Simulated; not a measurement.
The reference is ScAl3 in the Cu3Au type structure (space group Pm-3m, No. 221; a = 4.107 Å; relaxed with 0.1 eV smearing). Axes: x, y, z lie along the cube axes.

Calculations: PBE, PAW, 420 eV (no spin-orbit coupling), earlier PAW set.

Base values:

| Property | Value |
|---|---|
| Pressure | 0.0 GPa |
| Shortest interatomic distance | 2.904 Å |

Modification: a pure shear with ε_xy = ε_yx = 0.0392; the atoms relax in the strained cell.

Problem. How does this affect the energy relative to the base, pressure and shortest interatomic distance?

Solution. The energy increases by 24 meV/atom; the pressure (mean of the normal stresses, compression positive) goes from zero to 0.8 GPa; the shortest interatomic distance shrinks by 0.114 Å (2.904 Å → 2.790 Å).

No phonon test of stability was made. The final runs are not spin-polarised.
